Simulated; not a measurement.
## Response to strain in BP

Take BP in the zinc blende structure (space group F-43m, No. 216; a = 4.5202 Å) as the base. Axes: x, y, z lie along the cube axes.

Strains are applied to the cell and any free atomic positions relax.

All numbers come from Kohn–Sham DFT with the PBEsol functional, run with PAW and 420 eV plane waves, without spin-orbit coupling.

Notes on the quantities. energy relative to the base: free energy F.

```
case                            energy relative to the base  smallest direct gap  volume per atom
------------------------------  ---------------------------  -------------------  ---------------
base                                             0 meV/atom              3.38 eV         11.54 Å³
uniaxial strain ε_zz = −2.50 %                          ___              3.17 eV         11.26 Å³
uniaxial strain ε_zz = −2.00 %                +5.1 meV/atom                  ___         11.31 Å³
uniaxial strain ε_zz = −1.50 %                +2.8 meV/atom              3.25 eV         11.37 Å³
uniaxial strain ε_zz = −0.50 %                +0.3 meV/atom              3.34 eV         11.49 Å³
uniaxial strain ε_zz = +0.50 %                +0.3 meV/atom              3.35 eV         11.60 Å³
uniaxial strain ε_zz = +1.00 %                +1.2 meV/atom              3.31 eV         11.66 Å³
uniaxial strain ε_zz = +2.00 %                +4.9 meV/atom              3.25 eV         11.78 Å³
uniaxial strain ε_zz = +2.50 %                +7.7 meV/atom              3.22 eV         11.83 Å³
uniaxial strain ε_zz = +3.00 %                 +11 meV/atom              3.19 eV         11.89 Å³
```

Task: Complete the table.

Result: 
- uniaxial strain ε_zz = −2.50 %, energy relative to the base: +7.9 meV/atom
- uniaxial strain ε_zz = −2.00 %, smallest direct gap: 3.21 eV

No phonon test of stability was made.
